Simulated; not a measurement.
The parent structure is InAs in the zinc blende structure (space group F-43m, No. 216).

```yaml
crystal:
  lattice:
    - [0.00000, 3.05455, 3.05455]
    - [3.05455, 0.00000, 3.05455]
    - [3.05455, 3.05455, 0.00000]
  atoms:
    - { symbol: As, position: [0.75000, 0.75000, 0.75000] }
    - { symbol: In, position: [0.00000, 0.00000, 0.00000] }
```

The other end (x = 1) is AlAs in the zinc blende structure (space group F-43m, No. 216): 22.88 Å³/atom, gap 1.82 eV.

Computed with r2SCAN (PAW, scalar-relativistic without spin-orbit coupling).

Base values:

| Item | Value |
|---|---|
| Gap character | direct at Γ |
| Valence-band top at Γ | 0.00, 0.00, 0.00 eV |

Modification: a fraction x = 0.25 of the In sites is given to Al, ordered in a cell of 8 atoms (starting symmetry I-42m) and fully relaxed.

Starting cell:

```xyz
8
Lattice="0.0000 -6.0071 0.0000 0.0000 0.0000 -6.0071 6.0071 3.0035 3.0035" Properties=species:S:1:pos:R:3 pbc="T T T"
As     4.5053    -1.5018    -1.5018
As     4.5053     1.5018     1.5018
As     1.5018    -1.5018    -4.5053
As     1.5018    -4.5053    -1.5018
Al     0.0000     0.0000     0.0000
In     0.0000    -3.0035    -3.0035
In     3.0035    -3.0035     0.0000
In     3.0035     0.0000    -3.0035
```

Q: How does this affect the gap character and valence-band top at Γ?

A: The gap character (in this cell's own zone, which can be folded) is still direct at Γ; the valence-band top at Γ (three highest levels, from the VBM) becomes 0.00, 0.00, -0.05 eV (base: 0.00, 0.00, 0.00 eV).

These are small ordered cells, not random alloys; other orderings at the same x differ. No phonon test of stability was made. The zero or small gap of InAs can change with the level of theory. Labels are those of the standard path for the cell's own space group.
